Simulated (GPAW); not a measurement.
Input and output of a self-consistent single point for MgS (Fm-3m, 2 atoms in the cell) (GPAW).

Level of theory: LDA (Perdew-Wang 92), GPAW PAW datasets LDA (gpaw-data 1.0.1) (plane waves; GPAW).

```
CELL_PARAMETERS angstrom
      0.00000     2.61924     2.61924
      2.61924     0.00000     2.61924
      2.61924     2.61924     0.00000
ATOMIC_POSITIONS crystal
  Mg 0.00000 0.00000 0.00000
  S  0.50000 0.50000 0.50000
```

Reference input (self-consistent single point, DFT PBE, plane waves, GPAW PAW datasets PBE (gpaw-data 1.0.1)): mode = pw; ecut = 850 eV; xc = PBE; kpts = 7 7 7; mesh shift (steps) = 0 0 0; occupations.name = fermi-dirac; occupations.width = 0.02 eV; nbands = -4; convergence.density = 1e-05 e/electron; convergence.energy = 1e-05 eV/electron; convergence.bands = -2; symmetry.symmorphic = false. This run's input differs from it in these lines:

```diff
@@ -13,3 +13,3 @@
 calc = GPAW(mode=PW(850),
-            xc='PBE',
+            xc='LDA',
             kpts=(7, 7, 7),
```

Its files differ too (potentials: GPAW PAW datasets LDA (gpaw-data 1.0.1)).

Output (repeated stretches shortened):

```
     iter     time        total  log10-change:
                         energy   eigst   dens
iter:   1 --:--:--    -9.937502   +0.79
iter:   2 --:--:--    -9.883882   -0.11  -1.15
iter:   3 --:--:--    -9.599771   -0.77  -1.18
iter:   4 --:--:--    -9.599429   -1.50  -1.57
iter:   5 --:--:--    -9.614051   -1.95  -1.61
iter:   6 --:--:--    -9.596065   -2.38  -1.90
iter:   7 --:--:--    -9.596363   -1.54  -2.99
iter:   8 --:--:--    -9.595803   -3.20  -2.89
iter:   9 --:--:--    -9.595796   -1.48  -3.39
iter:  10 --:--:--    -9.595792c  -3.07  -3.41
iter:  11 --:--:--    -9.595799c  -4.67  -3.58
iter:  12 --:--:--    -9.595780c  -5.66  -3.46
iter:  13 --:--:--    -9.595780c  -7.16  -4.48
iter:  14 --:--:--    -9.595780c  -7.79c -4.87
iter:  15 --:--:--    -9.595780c  -8.57c -4.93
iter:  16 --:--:--    -9.595780c  -8.67c -4.85
iter:  17 --:--:--    -9.595780c  -9.13c -4.81
iter:  18 --:--:--    -9.595780c  -9.19c -4.99
iter:  19 --:--:--    -9.595780c -10.07c -5.08c
Converged after 19 iterations.

Dipole moment: (-0.000000, -0.000000, -0.000000) |e|*Ang

Energy contributions relative to reference atoms: (reference = -16251.813960)

Kinetic:         +4.672302
Potential:       -3.903704
External:        +0.000000
XC:             -10.380439
Entropy (-ST):   -0.000000
Local:           +0.016060
SIC:             +0.000000
--------------------------
Free energy:     -9.595780
Extrapolated:    -9.595780

Showing only first 2 kpts
 Kpt  Band  Eigenvalues  Occupancy
  0     6      4.23634    2.00000
  0     7      4.23634    2.00000
  0     8      7.56135    0.00000
  0     9     17.02035    0.00000

  1     6      3.83295    2.00000
  1     7      3.83295    2.00000
  1     8      8.96379    0.00000
  1     9     12.21761    0.00000

Fermi level: 5.20869

Gap: 2.735 eV
Transition (v -> c):
   [... lines left out ...]
Direct/indirect transitions are different
Direct gap: 3.325 eV
Transition at: (s=0, k=0, n=7, [0.00, 0.00, 0.00])
Energy (eV): -9.59578

Forces in eV/Ang:
  0 Mg    0.00000    0.00000    0.00000
  1 S     0.00000    0.00000    0.00000

Stress tensor:
     0.028697     0.000000     0.000000
     0.000000     0.028697     0.000000
     0.000000     0.000000     0.028697
Stress (GPa, Voigt): [4.5978 4.5978 4.5978 0.     0.     0.    ]
```

The run converged in 19 iterations. GPAW prints stress with tension positive. Against the reference run the pressure goes from -0.45 to -4.60 GPa and the gap on the mesh goes from 2.960 to 2.735 eV. The mesh misses the X point, where the conduction band has its minimum, so both gaps are somewhat too large. Band 9 in the output is not reliable: at Γ the reference run has it at 12.37 eV, and here the solver skipped a lower empty state and gave 17.02 eV. The total energy and the gap don't depend on that band.

The starting cell comes from a database of computed structures (which also holds hypothetical and non-ambient phases and stackings), without a prior relaxation at this level. Its lattice was rescaled by a random factor within 2.5 % of one. With a pressure of about -5 GPa the cell is away from its equilibrium volume at this level.
